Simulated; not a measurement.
**Rh, response to strain**

The parent structure is Rh in the fcc (Cu type) structure (space group Fm-3m, No. 225; relaxed with 0.1 eV smearing).

```yaml
crystal:
  lattice:
    - [0.00000, 1.91608, 1.91608]
    - [1.91608, 0.00000, 1.91608]
    - [1.91608, 1.91608, 0.00000]
  atoms:
    - { symbol: Rh, position: [0.00000, 0.00000, 0.00000] }
```

Cartesian axes are those of the cell as printed.

Strains are applied to the cell and any free atomic positions relax.

Levels (PAW, earlier PAW set): PBE (420 eV, spin-orbit coupling left out); PBEsol (420 eV, no spin-orbit coupling).

The base cell above is that of PBE; each level relaxes its own structures.

Notes on the quantities. energy relative to the base: free energy F.

```csv
case,"energy relative to the base, PBE","energy relative to the base, PBEsol"
uniaxial strain ε_zz = +2.20 %,+8.2 meV/atom,___
"strain tensor (xx, yy, zz, yz, xz, xy) = (−0.63, −1.70, +0.54, +0.52, +2.07, −0.55) %",+22 meV/atom,___
"strain tensor (xx, yy, zz, yz, xz, xy) = (−0.03, +0.05, +1.14, +0.60, +0.99, −0.19) %",+6.4 meV/atom,+7.1 meV/atom
```

Question: Some entries are withheld; estimate them.

Answer: 
- uniaxial strain ε_zz = +2.20 %, energy relative to the base, PBEsol: +9.1 meV/atom
- strain tensor (xx, yy, zz, yz, xz, xy) = (−0.63, −1.70, +0.54, +0.52, +2.07, −0.55) %, energy relative to the base, PBEsol: +24 meV/atom

PBE lies below PBEsol in every row, by 0.7 meV/atom to 2.3 meV/atom. They put the cases in the same order.

Whether these cells are dynamically stable was not tested. The final runs are not spin-polarised. Rh lies near a magnetic instability that expansion can trigger; it was not tested.
